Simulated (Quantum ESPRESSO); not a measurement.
The steps of a band-structure calculation for a (001) slab of AgI (cut from a parent of space group no. 186; 4 atoms in the cell) with Quantum ESPRESSO.

Method of the run: PBE, PSlibrary ultrasoft (PBE) pseudopotentials (plane waves; Quantum ESPRESSO 7.5).

Step 1 (scf):

```fortran
&CONTROL
 calculation = 'scf',
 prefix = 'AgI',
 outdir = './tmp',
 pseudo_dir = './',
 tprnfor = .true.,
 tefield = .true.,
 dipfield = .true.,
/
&SYSTEM
 ibrav = 0,
 nat = 4,
 ntyp = 2,
 ecutwfc = 50,
 ecutrho = 300,
 occupations = 'smearing',
 smearing = 'marzari-vanderbilt',
 degauss = 0.0036749,
 edir = 3,
 emaxpos = 0.971,
 eopreg = 0.05,
 eamp = 0.0,
/
&ELECTRONS
 conv_thr = 1.0d-10,
 mixing_beta = 0.4,
 mixing_mode = 'local-TF',
/
ATOMIC_SPECIES
Ag   107.8682  Ag.pbe-n-rrkjus_psl.1.0.0.UPF
I    126.9045  I.pbe-n-rrkjus_psl.1.0.0.UPF
ATOMIC_POSITIONS {crystal}
Ag    0.31909600    0.67107200    0.61470600
Ag    0.67788400    0.33177000    0.42763900
I     0.35922100    0.68760500    0.38669200
I     0.64379900    0.30955300    0.57095700
K_POINTS {automatic}
1 1 1  0 0 0
CELL_PARAMETERS {angstrom}
   4.65856000     0.00000000     0.00000000
  -2.32928000     4.03443100     0.00000000
   0.00000000     0.00000000    20.69820000
```

Step 2 (bands):

```fortran
&CONTROL
 calculation = 'bands',
 prefix = 'AgI',
 outdir = './tmp',
 pseudo_dir = './',
 verbosity = 'high',
 tefield = .true.,
 dipfield = .true.,
/
&SYSTEM
 ibrav = 0,
 nat = 4,
 ntyp = 2,
 ecutwfc = 50,
 ecutrho = 300,
 occupations = 'smearing',
 smearing = 'marzari-vanderbilt',
 degauss = 0.0036749,
 nbnd = 26,
 edir = 3,
 emaxpos = 0.971,
 eopreg = 0.05,
 eamp = 0.0,
/
&ELECTRONS
 conv_thr = 1.0d-10,
 startingwfc = 'random',
 diago_thr_init = 1.0d-6,
 diagonalization = 'cg',
/
ATOMIC_SPECIES
Ag   107.8682  Ag.pbe-n-rrkjus_psl.1.0.0.UPF
I    126.9045  I.pbe-n-rrkjus_psl.1.0.0.UPF
ATOMIC_POSITIONS {crystal}
Ag    0.31909600    0.67107200    0.61470600
Ag    0.67788400    0.33177000    0.42763900
I     0.35922100    0.68760500    0.38669200
I     0.64379900    0.30955300    0.57095700
K_POINTS {crystal_b}
4
  0.00000000   0.00000000   0.00000000   8  ! G
  0.50000000   0.00000000   0.00000000   4  ! M
  0.33333333   0.33333333   0.00000000   9  ! K
  0.00000000   0.00000000   0.00000000   1  ! G
CELL_PARAMETERS {angstrom}
   4.65856000     0.00000000     0.00000000
  -2.32928000     4.03443100     0.00000000
   0.00000000     0.00000000    20.69820000
```

Step 3 (bands.x):

```fortran
&BANDS
 prefix = 'AgI',
 outdir = './tmp',
 filband = 'bands.dat',
 lsym = .false.,
/
```

Output of bands (abridged):

```
     Presently no symmetry can be used with electric field

     file Ag.pbe-n-rrkjus_psl.1.0.0.UPF: wavefunction(s)  5S renormalized
     file I.pbe-n-rrkjus_psl.1.0.0.UPF: wavefunction(s)  5S renormalized

     Atomic positions and unit cell read from directory:
     ./tmp/AgI.save/
     G-vector sticks info
     --------------------
     sticks:   dense  smooth     PW     G-vecs:    dense   smooth      PW
   [... lines left out ...]
     unit-cell volume          =    2625.2047 (a.u.)^3
   [... lines left out ...]
     ./tmp/AgI.save/charge-density

     negative rho (up, down):  4.858E-05 0.000E+00

     Adding external electric field

     Computed dipole along edir(3) :
        Elec. dipole          0.0577 Ry au,          0.1466 Debye
        Ion. dipole           0.0587 Ry au,          0.1491 Debye
        Dipole                0.2101 Ry au,          0.5340 Debye
        Dipole field          0.0010 Ry au,

        Potential amp.       -0.0747 Ry
        Total length         37.1582 bohr

     Band Structure Calculation
     CG style diagonalization

     ethr =  1.00E-06,  avg # of iterations = 67.7

     End of band structure calculation

          k = 0.0000 0.0000 0.0000 ( 15605 PWs)   bands (ev):

   -14.1945 -13.2908  -6.2050  -6.0579  -5.8930  -5.5885  -5.4909  -5.2110
    -5.1617  -5.0326  -4.7241  -4.6903  -4.3230  -2.6265  -2.2890  -2.2275
    -1.4674  -1.4119  -0.4948   0.7557   1.8067   3.2341   3.7142   3.9287
     4.1391   4.4580

          k = 0.0625 0.0361 0.0000 ( 15595 PWs)   bands (ev):

   -14.1874 -13.2836  -6.2024  -6.0540  -5.8858  -5.5828  -5.4886  -5.2109
    -5.1630  -5.0308  -4.7249  -4.6936  -4.3079  -2.6733  -2.3521  -2.2895
    -1.6000  -1.4881  -0.3659   0.9071   1.8665   3.2579   3.7478   3.8183
     4.1464   4.3757

   [... 20 blocks of this kind left out ...]
```

Output of bands.x (abridged):

```
     Reading xml data from directory:

     ./tmp/AgI.save/
     file Ag.pbe-n-rrkjus_psl.1.0.0.UPF: wavefunction(s)  5S renormalized
     file I.pbe-n-rrkjus_psl.1.0.0.UPF: wavefunction(s)  5S renormalized

     G-vector sticks info
     --------------------
     sticks:   dense  smooth     PW     G-vecs:    dense   smooth      PW
     Sum        1615    1069    301               230261   125469   19077

     negative rho (up, down):  4.858E-05 0.000E+00

     Adding external electric field

     Computed dipole along edir(3) :
        Dipole                0.2101 Ry au,          0.5340 Debye
        Dipole field          0.0010 Ry au,

        Potential amp.       -0.0747 Ry
        Total length         37.1582 bohr

     Reading collected, re-writing distributed wavefunctions
     high-symmetry point:  0.0000 0.0000 0.0000   x coordinate   0.0000
     high-symmetry point:  0.5000 0.2887 0.0000   x coordinate   0.5774
     high-symmetry point:  0.3333 0.5774 0.0000   x coordinate   0.9107
     high-symmetry point:  0.0000 0.0000 0.0000   x coordinate   1.5774

     Plottable bands (eV) written to file bands.dat.gnu
     Bands written to file bands.dat

   JOB DONE.
```

The starting cell comes from a database of computed structures (which also holds hypothetical and non-ambient phases and stackings), without a prior relaxation at this level. The slab is cut from that crystal, and its faces are unrelaxed. Its atoms were displaced at random. The self-consistent density was computed at the Γ point alone, which is too coarse for so small a surface cell, so the band energies are not converged with the k-mesh. The bands step also warned of one eigenvalue that did not converge. Spin-orbit coupling is off. Spin polarisation is off, though cut faces can carry moments.
